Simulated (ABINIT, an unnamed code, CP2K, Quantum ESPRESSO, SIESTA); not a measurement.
## One structure in several programs: NaBeO₃ (Pm-3m, 5 atoms in the cell)

Self-consistent single point of a hypothetical cubic perovskite, run without spin polarisation in every program. The electron count is odd and the O 2p states hold holes, so a magnetic state may lie lower; none was tried.

```
CELL_PARAMETERS angstrom
      3.50610     0.00000     0.00000
      0.00000     3.50610     0.00000
      0.00000     0.00000     3.50610
ATOMIC_POSITIONS crystal
  Na 0.00000 0.00000 0.00000
  Be 0.50000 0.50000 0.50000
  O  0.50000 0.50000 0.00000
  O  0.00000 0.50000 0.50000
  O  0.50000 0.00000 0.50000
```

All programs got the same cell, k-point mesh and kind of occupations (in the unnamed code's words: kpoints.mp_grid.grid = 6 6 6; scf.occupations.method = fermi_dirac; scf.occupations.width = 0.05 eV); potentials, basis and cutoffs are each program's usual ones.

```json
[
 {"code": "CP2K", "model": "LDA (Pade form), GPW, DZVP-MOLOPT-SR-GTH basis, GTH-PADE potentials (GTH_POTENTIALS)", "pressure (GPa)": "-4.25", "k-points": "112", "cutoff": "grid 950 Ry"},
 {"code": "ABINIT", "model": "LDA (PW92), PAW (JTH v2.0 LDA PAW)", "pressure (GPa)": "-6.88", "k-points": "20", "cutoff": "30 Ha"},
 {"code": "SIESTA", "model": "LDA PW92, numerical atomic orbitals DZP, PseudoDojo LDA standard norm-conserving potentials (rewritten from UPF to PSML)", "pressure (GPa)": "-5.75", "k-points": "132", "cutoff": "grid 400 Ry"},
 {"code": "unnamed code", "model": "LDA (PW92), PAW files made with PBE", "pressure (GPa)": "-6.94", "k-points": "20", "cutoff": "default"},
 {"code": "Quantum ESPRESSO", "model": "LDA (PZ), GBRV 1.5 ultrasoft (LDA) pseudopotentials", "pressure (GPa)": "-5.60", "k-points": "20", "cutoff": "40 Ry"}
]
```

The spread over the programs that give each value: pressure within 2.69 GPa.

The starting cell comes from a database of computed structures (which also holds hypothetical and non-ambient phases and stackings), without a prior relaxation at this level. Its lattice was rescaled by a random factor within 2.5 % of one. On the unnamed code's run: In the base run, with a pressure of about -6 GPa the cell is away from its equilibrium volume at this level.

### Question
Why do the programs differ, and what cannot be compared?

### Answer
Differences of this kind can come from the potentials, where these differ, and from what each basis and cutoff leave unconverged. The valence holds different numbers of electrons (CP2K 31, ABINIT 31, SIESTA 31, the unnamed code 29, Quantum ESPRESSO 31). The zero of total energies and Fermi levels follows the potentials and each program's conventions, so they are not compared here. CP2K and SIESTA use small atom-centred bases, whose incompleteness enters pressures, forces and empty levels differently from a plane-wave cutoff. The unnamed code's pressure is given at a fixed set of plane waves, as the other plane-wave codes print theirs; with its correction for the finite basis it is -6.27 GPa (the shift of 0.68 GPa shows how far the cutoff is from converged). The same LDA comes in different parametrisations, which differ slightly. The programs reduce the same mesh by symmetry to different extents, which changes the work and not the result. In the pressure, CP2K (by 2.63), SIESTA (by 1.13) and Quantum ESPRESSO (by 1.28) lie more than 1 GPa from the median of the plane-wave programs.

Left out of this page: GPAW, Elk and FLEUR (not drawn, or without a comparable value).

Keys are those of the unnamed code.
